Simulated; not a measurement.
# Effect of uniaxial strain ε_xx = −2.00 % on Mg

Base system: Mg in the hcp (Mg type) structure (space group P6_3/mmc, No. 194; a = 3.195 Å, c = 5.197 Å; relaxed with 0.1 eV smearing). Axes: x lies along a and z along c of the hexagonal cell.

Modification: the cell is compressed by 2.00 % along x with no lateral relaxation; the atoms relax in the strained cell.

Computed with PBE (PAW, spin-orbit coupling left out). Γ-centred 21×21×11 mesh, Fermi–Dirac width 0.1 eV.

```json
[
 {"quantity": "volume per atom", "base": "22.97 Å³", "changed": "22.51 Å³", "shift": "-0.46 Å³"},
 {"quantity": "space group", "base": "P6_3/mmc (No. 194)", "changed": "Cmcm (No. 63)", "shift": "–"},
 {"quantity": "shortest interatomic distance", "base": "318.7 pm", "changed": "313.1 pm", "shift": "-5.53 pm"},
 {"quantity": "energy relative to the base (free energy F)", "base": "0 meV/atom", "changed": "+2.0 meV/atom", "shift": "+2.0 meV/atom"},
 {"quantity": "pressure (mean of the normal stresses, compression positive)", "base": "0.0 GPa", "changed": "0.8 GPa", "shift": "+0.8 GPa"},
 {"quantity": "band gap", "base": "zero", "changed": "zero", "shift": "–"},
 {"quantity": "stress (xx, yy, zz, yz, xz, xy; compression positive)", "base": "–", "changed": "(1.4, 0.5, 0.4, 0.0, 0.0, 0.0) GPa", "shift": "–"}
]
```

Whether these cells are dynamically stable was not tested.
